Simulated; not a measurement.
## Amorphous In15Ga15Zn15O60

It comes from a melt-quench run on a machine-learned potential (CHGNet), relaxed afterwards by DFT. O atoms were pushed apart under 1.9 Å during the dynamics, to hinder bonds among them. The hot cell started wider than the set density and was brought back towards it in steps. It is the lowest in DFT energy of 4 quenches. It is a model cell: composition and starting density were chosen by hand, and all elements were melted together. No dispersion term was used.

Methods: PBE, scalar-relativistic without spin-orbit coupling; r2SCAN, scalar-relativistic without spin-orbit coupling; HSE06, scalar-relativistic without spin-orbit coupling. Geometry, pressure, stress and energy are those of the PBE run. Its sampling: a 2×2×2 Γ-centred mesh; Fermi-Dirac width 0.02 eV; no spin polarisation. Other functionals are single points at the zone centre (r2SCAN at 500 eV; exact exchange cut at the cell's faces), free to take moments where seeds were set. At PBE the levels at the filled edge of the gap are localised (band-tail or defect states).

The number of atoms in the cell comes out as 105, the density (volume relaxed, without dispersion) is 5.71 g/cm³ and the volume per atom is 13.04 Å^3. The pressure on a 2×2×2 Γ-centred mesh is 0.10 GPa, the largest force and stress component on that mesh (the relaxation ran on the zone centre alone) comes out as 0.04 eV/Å and 0.1 GPa and the energy relative to spinel ZnGa2O4 + bixbyite In2O3 + wurtzite ZnO (lowest mix at this level among the phases computed, not always the ambient ones) is 14.8 kJ/mol-atom. The level gap on a 2×2×2 Γ-centred mesh (PBE) is 0.74 eV, the level gap at the zone centre (PBE) is 0.73 eV and the level gap at the zone centre (r2SCAN) comes out as 1.15 eV. The level gap at the zone centre (HSE06) comes out as 2.24 eV.

Bonds are counted up to In-In 3.12 Å, In-Ga 2.90 Å, In-Zn 2.90 Å, In-O 2.78 Å, Ga-Ga 2.68 Å, Ga-Zn 2.68 Å, Ga-O 2.48 Å, Zn-Zn 2.68 Å, Zn-O 2.54 Å, O-O 1.58 Å. Two cations that share two anions don't count as bonded, nor two that share one unless they lie closer than In-In 3.04 Å, In-Ga 2.82 Å, In-Zn 2.82 Å, Ga-Ga 2.61 Å, Ga-Zn 2.61 Å, Zn-Zn 2.61 Å.

```
Quantity                                                                  Result
---------------------------------  ---------------------------------------------
Mean coordination of In by anions  5.53 (1 with 4, 6 with 5, 7 with 6, 1 with 7)
Mean coordination of Ga by anions            4.53 (9 with 4, 4 with 5, 2 with 6)
Mean coordination of Zn by anions           4.13 (1 with 3, 11 with 4, 3 with 5)
Mean coordination of O                               3.55 (27 with 3, 33 with 4)
Mean In-O bond                              2.219 Å (spread 0.135 Å, 83 counted)
Mean Ga-O bond                              1.937 Å (spread 0.099 Å, 68 counted)
```

Its density started from a set value of 5.65 g/cm³. The simulated quench (nominally 170 K/ps over its main leg) is rapid and tends to freeze in more defects than a deposited or slowly cooled glass has. One small periodic cell is one sample of the glass; other quenches scatter about these values. Volume and shape were free in the relaxation.
